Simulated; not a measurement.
Amorphous Hf16O32, 48 atoms at 8.24 g/cm³, one PBE-relaxed geometry, zone centre. Methods: PBE, scalar-relativistic without spin-orbit coupling; r2SCAN, scalar-relativistic without spin-orbit coupling. Plane waves to 420 eV (r2SCAN 500 eV). At PBE the levels at the filled edge of the gap are localised (band-tail or defect states). All rungs ran without spin polarisation.

Preparation: random packing, a CHGNet melt and quench, and a DFT relaxation. O atoms were pushed apart under 1.9 Å during the dynamics, to hinder bonds among them. The hot cell started wider than the set density and was brought back towards it in steps. It is the lowest in DFT energy of 4 quenches. It is a model cell: composition and starting density were chosen by hand, and all elements were melted together. No dispersion term was used. Its density started from a set value of 8.24 and ended at 8.24 g/cm³. The quench (nominally 120 K/ps over its main leg) was far faster than any real one, so the model tends to hold more defects than a real film. Values belong to this one cell and scatter from quench to quench. The volume was held where the preparation left it and the shape relaxed, at a PBE pressure of -3.5 GPa (tension). Stress components on the final sampling reach 3.6 GPa.

The relaxation ran on one k-point at (1/4, 1/4, 1/4). At PBE the level gap is 4.09 eV on a 2×2×2 Γ-centred mesh, and the spacing at the zone centre alone 4.15 eV.

Problem. What zone-centre spacing does r2SCAN give, roughly?

Solution. 4.62 eV (+0.47 eV against PBE).

The highest filled and the lowest empty state spread over these numbers of atoms (participation numbers): PBE: 6.6 and 18.4; r2SCAN: 6.5 and 17.5.
